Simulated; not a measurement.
The reference is InP in the zinc blende structure (space group F-43m, No. 216; a = 5.960 Å). Axes: x, y, z lie along the cube axes.

Calculations: PBE, PAW, 420 eV (without spin-orbit coupling), earlier PAW set.

Modification: tensor shear ε_xy = −1.59 % (engineering shear γ = -0.0318), atoms relaxed at fixed cell.

**Question.** Predict the stress tensor and what it implies for the stiffness.

**Answer.** Stress of the strained cell less that of the base (GPa, compression positive):
```
   0.02    1.32    0.00
   1.32    0.02    0.00
   0.00    0.00   -0.01
```

Then −Δσ/γ with γ = 2ε = -0.0318 gives secant stiffness values (nonlinear terms included at this strain): C66 ≈ 41 GPa.

Whether these cells are dynamically stable was not tested.
